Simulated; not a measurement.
Structure of amorphous Si24O51La2 (periodic cell):

```xyz
77
Lattice="10.4553 0.0205 0.2319 0.0205 10.4906 -0.0458 0.2319 -0.0458 10.6725" Properties=species:S:1:pos:R:3 pbc="T T T"
Si     2.0587    10.0200     3.8533
Si     3.3138     5.7780     8.1989
Si     2.0176     2.1012     5.7079
Si     5.6176     2.0312     8.8703
Si     3.1265     1.5099    10.5023
Si     6.8599    10.0105     7.2588
Si     4.3140     8.1310     6.9417
Si     9.1167     5.1880     6.4344
Si     9.3674     8.8173    10.5782
Si     6.8131     3.9129     4.6248
Si     9.2032     7.9534     7.8979
Si     1.1133     4.7647     4.2920
Si     1.3185     8.0243     0.3404
Si    10.1960     5.7936     1.8946
Si    10.3904     1.0839    10.5362
Si     5.4547     7.3252     2.0873
Si     4.5549     3.5207     6.4796
Si     3.1779     7.1838     4.3066
Si    10.0242     2.5841     7.8243
Si     3.7415     9.6175     1.5152
Si     8.2192     8.1404     2.4452
Si     9.7194     0.3461     2.9240
Si     1.6529     8.0635     7.8488
Si     8.2696     1.3235     5.4823
O      1.1062     2.3335     7.0558
O      5.6597     3.0366     7.5638
O      4.4816     6.9495     8.0569
O      6.3269     2.7261    10.1407
O      9.4146     7.6104     9.4890
O      9.5491    10.2875     9.9046
O      3.2763     5.2964     9.7198
O      5.5038     6.0445     1.0835
O      2.0918     8.4184     4.2724
O      2.8851     2.8250     0.8248
O      3.6042     2.2819     5.9892
O      3.9972     1.7537     9.1293
O      1.7966     8.2957     9.4576
O      5.3016     4.2083     5.2021
O      2.4119     5.7464     4.3647
O      1.8778     0.5718     5.1382
O      6.8691     4.0887     3.0348
O      2.5812     8.4959     1.2008
O     10.4061     8.8200     0.9495
O      4.0908     6.9647     2.9631
O      9.4660     4.1160     7.6287
O      9.3061     4.9191     0.9205
O      9.0883     1.6593     6.8610
O      9.9302     2.2574     9.4485
O      7.1375     2.3814     5.0693
O      6.8020     7.5421     3.0105
O      7.4574    10.4649     5.8033
O      9.6597     1.1956     1.4751
O      0.8129    10.3040     2.8489
O      8.7726     6.6200     7.1107
O      0.6192     4.8415     2.7213
O      9.3505     6.9657     2.6804
O      8.7034     9.5679     3.0564
O     10.4456     5.3516     5.5139
O      6.4379     0.6768     8.3723
O      4.2475     7.4055     5.4843
O      9.3085     1.2683     4.2095
O      1.5637     0.9927    10.2186
O      3.5362     4.5931     7.1287
O      1.8985     6.4603     7.6510
O      3.7108     0.2897     0.4739
O      8.0089     9.0325     7.8718
O      1.5374     3.2214     4.5854
O      7.8775     4.8389     5.4679
O      2.8797     8.9099     7.1803
O      5.1408     8.7994     1.4338
O      5.5287     9.1549     6.9494
O      1.0463     6.4632     0.8269
O      3.4515    10.2359     3.0102
O      7.8809     8.4810     0.8608
O      0.2208     8.5008     7.1887
La     7.1429     4.2598     0.8273
La     3.1698     4.9730     1.1653
```

Computed with PBE, scalar-relativistic without spin-orbit coupling (plane waves to 420 eV, PAW).

Preparation: random packing, a CHGNet melt and quench, and a DFT relaxation. O atoms were pushed apart under 1.9 Å during the dynamics, to hinder bonds among them. The hot cell started wider than the set density and was brought back towards it in steps. It is the lowest in DFT energy of 2 quenches. It is a model cell: composition and starting density were chosen by hand, and all elements were melted together. No dispersion term was used. Its density started from a set value of 2.51 and ended at 2.51 g/cm³. The quench (nominally 400 K/ps over its main leg) was far faster than any real one, so the model tends to hold more defects than a real film. One small periodic cell is one sample of the glass; other quenches scatter about these values. The volume was held where the preparation left it and the shape relaxed, at a PBE pressure of 0.5 GPa. Stress components on the final sampling reach 0.5 GPa.

Bonds are counted up to Si-Si 2.60 Å, Si-O 1.90 Å, Si-La 3.20 Å, O-O 1.58 Å, O-La 3.00 Å, La-La 3.96 Å. Two cations that share two anions don't count as bonded, nor two that share one unless they lie closer than Si-Si 2.38 Å, Si-La 3.11 Å, La-La 3.85 Å.

**Question.** Give the coordination numbers, mean bond lengths and angles.

**Answer.** 
```json
{
  "Mean coordination of Si by anions": "4.00 (24 with 4)",
  "Mean coordination of O": "2.08 (47 with 2, 4 with 3)",
  "Mean coordination of La by anions": "5.00 (1 with 4, 1 with 6)",
  "Mean Si-O bond": "1.635 Å (spread 0.021 Å, 96 counted)",
  "Mean O-La bond": "2.456 Å (spread 0.274 Å, 10 counted)",
  "Bond angle at Si": "mean 109.4°, spread 4.7°",
  "Bond angle at O": "mean 136.7°, spread 18.1°",
  "Bond angle at La": "mean 102.6°, spread 25.1°"
}
```

**Question.** Which atoms depart from the most common coordination of their element?

**Answer.** O32 has 3 (Si16 1.63 Å, La76 2.44 Å, La77 2.57 Å); O44 has 3 (Si18 1.64 Å, Si16 1.66 Å, La77 2.84 Å); O55 has 3 (Si12 1.65 Å, Si14 1.66 Å, La77 2.99 Å); O72 has 3 (Si13 1.66 Å, Si14 1.70 Å, La77 2.62 Å); La has no most common coordination, as La76 has 4 and La77 has 6 (O31 2.15 Å, O34 2.19 Å, O32 2.57 Å, O72 2.62 Å, O44 2.84 Å, O55 2.99 Å).

**Question.** List the pairs of like atoms that count as bonded by the rules above.

**Answer.** There are none by these rules.
